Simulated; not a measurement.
Band-edge transport in semiconductors and insulators: Cs₃Sb (Fm-3m) under several functionals (unnamed code without spin-orbit coupling). The PBE cell:

```yaml
crystal:
  lattice:
    - [0.00000, 4.66746, 4.66746]
    - [4.66746, 0.00000, 4.66746]
    - [4.66746, 4.66746, 0.00000]
  atoms:
    - { symbol: Cs, position: [0.75000, 0.75000, 0.75000] }
    - { symbol: Cs, position: [0.25000, 0.25000, 0.25000] }
    - { symbol: Cs, position: [0.50000, 0.50000, 0.50000] }
    - { symbol: Sb, position: [0.00000, 0.00000, 0.00000] }
```

```json
[
 {"Functional": "PBE", "cell relaxed with": "PBE", "volume (Å³/atom)": "50.84", "band gap": "0.63 eV", "electron conductivity mass": "0.165 mₑ", "hole conductivity mass": "1.06 mₑ", "Seebeck coefficient, n-type 1e19 cm⁻³": "-97 μV/K"},
 {"Functional": "PBEsol", "cell relaxed with": "PBEsol", "volume (Å³/atom)": "46.02", "band gap": "0.85 eV", "electron conductivity mass": "0.184 mₑ", "hole conductivity mass": "0.87 mₑ", "Seebeck coefficient, n-type 1e19 cm⁻³": "-110 μV/K"},
 {"Functional": "r2SCAN", "cell relaxed with": "PBEsol", "volume (Å³/atom)": "46.02", "band gap": "[?]", "electron conductivity mass": "[?]", "hole conductivity mass": "[?]", "Seebeck coefficient, n-type 1e19 cm⁻³": "[?]"}
]
```

Task: Given the cheaper levels, estimate the r2SCAN row.

Result: 
- r2SCAN, band gap: 1.34 eV
- r2SCAN, electron conductivity mass: 0.50 mₑ
- r2SCAN, hole conductivity mass: 0.96 mₑ
- r2SCAN, Seebeck coefficient, n-type 1e19 cm⁻³: -278 μV/K

For the band gap, PBE gives 0.63 eV and r2SCAN 1.34 eV: PBE lies 53 % below.

Masses are for dilute carriers at 300 K, harmonic means over directions unless an axis is named. Seebeck coefficients are for the stated density at 300 K, with one relaxation time for all states and whether or not that doping can be reached. Spin-orbit coupling is left out; without it the gap and masses of crystals with these elements can be far off.

Computed structure with no diffraction record at hand here (it may be known, metastable or hypothetical): Cs3Sb (Fm-3m).
